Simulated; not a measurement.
## (Zr,Si)O2: Zr$_{3}$O$_{8}$Si

A 24-atom cell of (Zr,Si)O2 started in the polar orthorhombic (Pca2_1) structure, site fractions Zr 0.750, Si 0.250, short-range order 0.00 among the nearest mixed sites (0 is random, a negative value favours unlike neighbours), space group Pc at the end, its cell sheared by up to 8° against the end member's.

Level of theory: PBE (plane waves to 420 eV, PAW). Scalar-relativistic, without spin–orbit coupling; PBE gaps are too small against experiment. Its k-point mesh 4×2×4, Fermi–Dirac width 0.01 eV.

- volume per atom = 11.15 Å³
- O–Zr bonds (within 1.22 times the sum of covalent radii) = 2.182 Å on average, from 2.027 to 2.447 (42)
- O–Si bonds (within 1.22 times the sum of covalent radii) = 1.768 Å on average, from 1.698 to 1.810 (10)
- check of the structure type = not passed: over a tenth of the atoms count other neighbours than the ideal type within 1.2 times their shortest bond (scaled by covalent radii), so no mixing enthalpy is given
- PBE gap over the mesh and listed points off it = 3.89 eV

```xyz
24
Lattice="5.3558 0.0000 0.3480 0.0000 10.0499 0.0000 0.3369 0.0000 4.9946" Properties=species:S:1:pos:R:3 pbc="T T T"
Zr     2.6798     3.9957     1.7520
Si     2.8969     9.0081     1.4798
Zr     5.2083     3.6497     4.2242
Zr     5.2531     8.5322     4.0575
Zr     2.5304     1.3752     4.0502
Zr     2.5752     6.5425     3.8836
Zr     0.0019     1.0292     1.5780
Si     0.2189     6.0667     1.3058
O      4.5126     4.9368     0.9616
O      4.3478     9.7447     0.7186
O      3.5121     4.7911     3.4394
O      3.5921     9.7970     2.9527
O      0.8342     0.2338     3.2654
O      0.9142     5.2778     2.7787
O      1.8347     0.0882     0.7876
O      1.6699     5.3301     0.5447
O      1.4461     2.6438     2.7168
O      1.8713     7.9563     2.4690
O      0.5849     2.3636     0.1408
O      3.1137     7.8385     0.1788
O      3.2628     2.6613     0.3148
O      5.7917     7.2363     0.3528
O      4.1241     2.3811     2.8908
O      4.5493     7.1185     2.6430
```
